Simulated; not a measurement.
The parent structure is Pd in the fcc (Cu type) structure (space group Fm-3m, No. 225).

```
Pd
1.0
    0.00000     1.97138     1.97138
    1.97138     0.00000     1.97138
    1.97138     1.97138     0.00000
Pd
1
Direct
  0.00000   0.00000   0.00000
```

Cartesian axes are those of the cell as printed.

The values are results of plane-wave PAW DFT at the PBE level (unnamed code 420 eV), scalar-relativistic without spin-orbit coupling, not measurements.

For the base:

| Property | Result |
|---|---|
| Band gap | zero |
| Pressure | 0.0 GPa |
| Shortest interatomic distance | 5.268 bohr |

It is then changed as follows: uniaxial strain ε_yy = +2.94 %, all other strain components held at zero, atoms relaxed at fixed cell.

**Question.** What happens to the band gap?

**Answer.** The band gap is still zero.

**Question.** What does the calculation give for the pressure after the change?

**Answer.** The pressure (mean of the normal stresses, compression positive) goes from zero to -4.4 GPa.

**Question.** What happens to the shortest interatomic distance?

**Answer.** The shortest interatomic distance stays 5.268 bohr.

Whether these cells are dynamically stable was not tested. All final runs are without spin polarisation. Pd lies near a magnetic instability that expansion can trigger; it was not tested.
